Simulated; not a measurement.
**ZnCu2GeS4: element substitutions**

Take ZnCu$_{2}$GeS$_{4}$ (space group I-4, No. 82; a = 5.360 Å, c = 10.651 Å) as the base.

Each row replaces one element on all its sites; cell and atoms are relaxed.

Calculations: PBE (plane waves to 420 eV, PAW, without spin-orbit coupling), earlier PAW set.

| variant | band gap | density | shortest interatomic distance |
|---|---|---|---|
| base | 0.47 eV | 4.27 g/cm³ | 2.291 Å |
| Cu → Pb | ? | 4.77 g/cm³ | 2.388 Å |
| Ge → Sn | zero | ? | 2.317 Å |
| Cu → Au | zero | 6.29 g/cm³ | 2.290 Å |

Some entries are withheld; estimate them.


- Cu → Pb, band gap: 0.34 eV
- Ge → Sn, density: 4.46 g/cm³

Spin-orbit coupling, missing from the scalar runs, can matter with Au and Pb. No phonon test of stability was made. As relaxed here, ZnPb2GeS4 and ZnAu2GeS4 are hypothetical phases, not in the database extracts checked. The final runs are not spin-polarised. Gaps under 0.05 eV, about the width of the smearing, are given as zero. The zero or small gap of ZnCu2SnS4 and ZnAu2GeS4 can change with the level of theory.

The program is a code for electronic structure.
